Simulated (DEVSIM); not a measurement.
# abrupt In0.49Ga0.51P n-p junction

Device: abrupt In0.49Ga0.51P n-p junction, at 250 K.

```tsv
layer (left to right)	material	thickness (μm)	Nd (cm⁻³)	Na (cm⁻³)	τn (s)	τp (s)
1	In0.49Ga0.51P	0.140	7.8e15	-	4.2e-10	4.2e-10
2	In0.49Ga0.51P	99.0	-	4.3e17	4.2e-10	4.2e-10
```

Left contact: ohmic. Right contact: ohmic. Voltage is applied to the left contact. Recombination: SRH at mid-gap, radiative. Mobility is μmin + (μ − μmin)/(1 + (N/Nref)^α).

Constants are typed, rounded textbook-type inputs, not results; the design itself was drawn at random and stands for no fabricated device. Values at 300 K; Nc and Nv go as T^1.5, mobilities as T to minus their exponent, the gap by Varshni's rule with the affinity fixed.

| parameter | In0.49Ga0.51P |
|---|---|
| gap (eV) | 1.89 |
| affinity (eV) | 4 |
| permittivity | 11.8 |
| Nc (cm⁻³) | 9e17 |
| Nv (cm⁻³) | 1.3e19 |
| μn (cm²/Vs) | 1500 |
| μp (cm²/Vs) | 80 |
| μn,min | 400 |
| μp,min | 15 |
| Nref,n | 2e16 |
| Nref,p | 1.5e17 |
| αn | 0.7 |
| αp | 0.8 |
| T exponent of μn | 1.66 |
| T exponent of μp | 2 |
| B (cm³/s) | 1e-10 |
| Varshni α (eV/K) | 0.0005 |
| Varshni β (K) | 250 |

Model (solved in DEVSIM): 1D drift-diffusion, Boltzmann statistics, complete ionisation; no tunnelling, impact ionisation, image-force lowering or self-heating.

| Property | Result |
|---|---|
| Potential step across the device at zero bias | 1.745 V |
| Largest field in the device at zero bias | 120000 V/cm |
| Dark forward voltage at 1 A/cm² | 1.505 V |
| Dark forward voltage at 100 A/cm² | 1.946 V |

Dark forward current:

```json
[
 {"V (V)": "-0.30", "J (A/cm²)": "-2.1e-14"},
 {"V (V)": "-0.40", "J (A/cm²)": "-2.3e-13"},
 {"V (V)": "-0.45", "J (A/cm²)": "-7.5e-13"},
 {"V (V)": "-0.55", "J (A/cm²)": "-8.3e-12"},
 {"V (V)": "-0.60", "J (A/cm²)": "-2.8e-11"},
 {"V (V)": "-0.70", "J (A/cm²)": "-3.1e-10"},
 {"V (V)": "-0.75", "J (A/cm²)": "-1.0e-9"},
 {"V (V)": "-0.85", "J (A/cm²)": "-1.2e-8"},
 {"V (V)": "-0.90", "J (A/cm²)": "-3.9e-8"},
 {"V (V)": "-1.00", "J (A/cm²)": "-4.6e-7"},
 {"V (V)": "-1.05", "J (A/cm²)": "-1.6e-6"},
 {"V (V)": "-1.15", "J (A/cm²)": "-1.9e-5"},
 {"V (V)": "-1.20", "J (A/cm²)": "-6.8e-5"},
 {"V (V)": "-1.30", "J (A/cm²)": "-0.00100"},
 {"V (V)": "-1.35", "J (A/cm²)": "-0.0045"},
 {"V (V)": "-1.45", "J (A/cm²)": "-0.14"},
 {"V (V)": "-1.50", "J (A/cm²)": "-0.87"},
 {"V (V)": "-1.60", "J (A/cm²)": "-11"},
 {"V (V)": "-1.65", "J (A/cm²)": "-21"},
 {"V (V)": "-1.75", "J (A/cm²)": "-46"},
 {"V (V)": "-1.80", "J (A/cm²)": "-59"},
 {"V (V)": "-1.90", "J (A/cm²)": "-87"},
 {"V (V)": "-1.95", "J (A/cm²)": "-100"},
 {"V (V)": "-2.05", "J (A/cm²)": "-130"},
 {"V (V)": "-2.10", "J (A/cm²)": "-140"},
 {"V (V)": "-2.20", "J (A/cm²)": "-170"},
 {"V (V)": "-2.25", "J (A/cm²)": "-190"},
 {"V (V)": "-2.35", "J (A/cm²)": "-220"}
]
```
